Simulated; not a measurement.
Here is the system:

```
CELL_PARAMETERS angstrom
      3.21492     0.00000     0.00000
      0.00000     3.21492     0.00000
      0.00000     0.00000     3.21492
ATOMIC_POSITIONS crystal
  Ga 0.50000 0.50000 0.50000
  Ag 0.00000 0.00000 0.00000
```

No spin polarisation.

Computed with PBEsol (plane waves to 420 eV, PAW, scalar-relativistic without spin-orbit coupling). k-mesh 18×18×18 (Γ-centred); smearing 0.1 eV (Fermi–Dirac).

Question: Predict the band gap and pressure.

Answer: 
```json
{
 "band_gap": "zero",
 "pressure": "1.4 GPa"
}
```

The cells carry an imposed strain or load. Whether these cells are dynamically stable was not tested. The cell was made from GaAg in the CsCl type structure (space group Pm-3m, No. 221) by this change: isotropic strain −0.52 %.

The program is a code for electronic structure.
